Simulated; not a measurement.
Consider the formation energy of CdTe (Imm2) from the elements. Reaction: Te (P3₁21) + Cd (hcp) → CdTe (Imm2). Negative: the products are lower in energy. The value is per atom of the solid.

CdTe (Imm2), 4 atoms in the cell, strained: lattice held at the given values, k-point mesh 5×7×6 on the run's own vectors.
```xyz
4
Lattice="6.3507 0.0000 0.0000 0.0000 4.4906 0.0000 0.0000 0.0000 4.7624" Properties=species:S:1:pos:R:3 pbc="T T T"
Cd     0.0428     0.0000     0.0000
Te     4.7202     2.2453     0.0000
Cd     3.2182     2.2453     2.3812
Te     1.5449     0.0000     2.3812
```

Te (P3₁21), 3 atoms in the cell; metallic (partly filled levels) with PBE, k-point mesh 12×12×6 on the run's own vectors. Conventional cell: a = b = 4.3164 Å, c = 5.9666 Å, α = β = 90.00°, γ = 120.00°.

Cd (hcp, P6₃/mmc), 2 atoms in the cell, k-point mesh 24×24×10 on the run's own vectors. Conventional cell: a = 2.984 Å, b = 2.984 Å, c = 5.537 Å, α = 90.00°, β = 90.00°, γ = 120.00°.

All numbers come from an electronic-structure code, plane waves with PAW, the program's default PAW set, cutoff 420 eV, 500 eV for r2SCAN. The structures are at rest with PBE+D3(BJ), within the held lattices; other levels are single points on them. HSE06 runs on coarser k-point meshes, mended by the PBE difference between the two meshes. Some cells are metallic or hold partly filled levels, where a hybrid on a coarse mesh is less sure. Neutral cells; Fermi-Dirac smearing of at most 0.10 eV in the solids, energies taken to zero width. The lattices are those relaxed with PBE+D3(BJ) or held as stated, so at other levels the solids can be strained, which adds to the spread. A dispersion term (D3(BJ), or D4 for r2SCAN) was computed beside these levels and is taken off wherever the name lacks it. Static lattices, no vibrational contributions. The runs are scalar-relativistic, without spin-orbit coupling. The state moves with the level: Te (P3₁21) is free of partly filled levels with HSE06 but metallic or partly filled with PBE.

**Question.** Estimate the value that PBE returns for this input.

**Answer.** -0.46 eV/atom, for Te (P3₁21) + Cd (hcp) → CdTe (Imm2).

**Question.** What do the other levels give, and how wide is the spread?

**Answer.** 
```csv
Functional,value (eV/atom),less PBE
PBE+D3(BJ),-0.35,0.11
r2SCAN+D4,-0.55,-0.09
HSE06,-0.60,-0.14
```

The levels span 0.25 eV/atom, from HSE06 (-0.60) to PBE+D3(BJ) (-0.35).
